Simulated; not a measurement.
How far PBE-D3(BJ) and r2SCAN+rVV10 part for WSe2, Se → Ir

Take WSe$_{2}$ in the 2H-MoS2 type structure (space group P6_3/mmc, No. 194; a = 3.279 Å, c = 12.786 Å; layered, stacked along the Cartesian z axis) as the base.

(Cell as relaxed with PBE-D3(BJ).)

Levels (PAW): PBE-D3(BJ) (420 eV, no spin-orbit coupling); r2SCAN+rVV10 (500 eV, no spin-orbit coupling).

Each level relaxes its own structure.

```json
[
 {"base": "volume per atom", "PBE-D3(BJ)": "19.84 Å³", "r2SCAN+rVV10": "20.67 Å³"},
 {"base": "lattice parameter a", "PBE-D3(BJ)": "3.279 Å", "r2SCAN+rVV10": "3.300 Å"},
 {"base": "band gap", "PBE-D3(BJ)": "0.87 eV", "r2SCAN+rVV10": "1.12 eV"}
]
```

One thing is altered: full substitution Se → Ir; the structure is relaxed again.

| quantity | PBE-D3(BJ) | r2SCAN+rVV10 |
|---|---|---|
| band gap | zero | zero |
| shortest interatomic distance | 2.690 Å | 2.684 Å |

PBE-D3(BJ)'s shortest interatomic distance lies 0.006 Å above r2SCAN+rVV10's (0.2 %); the two agree on the band gap. Neither level is exact; r2SCAN+rVV10 is the comparison here, not a measurement.

With W present, leaving out spin-orbit coupling can change the band edges. Whether these cells are dynamically stable was not tested. As relaxed here, Ir2W is a hypothetical phase, not in the database extracts checked. All final runs are without spin polarisation. Ir2W changed shape or symmetry markedly on relaxing and may have left the parent's structure type.
